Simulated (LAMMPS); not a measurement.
Consider a symmetric tilt boundary about [111] in Cu (fcc), boundary plane (21-3) of one grain on (12-3) of the other (0 K).

Method: classical force field (static), pair style eam/alloy, file CuNi.eam.alloy, run in LAMMPS.

```json
{
 "boundary energy (lowest found)": "0.834 J/m²",
 "excess_volume": "0.26 Å",
 "Σ": "21",
 "rotation_about_the_axis": "21.79 °",
 "disorientation (full cubic symmetry)": "21.79 °",
 "largest_excess_energy_of_an_atom": "0.26 eV",
 "lattice constant at 0 K": "3.615 Å",
 "cost": "roughly 4 core-minutes"
}
```

Potential: file CuNi.eam.alloy of the LAMMPS distribution; its header cites Onat and Durukanoglu, J Phys Cond Matt, 26, 035404 (2014).
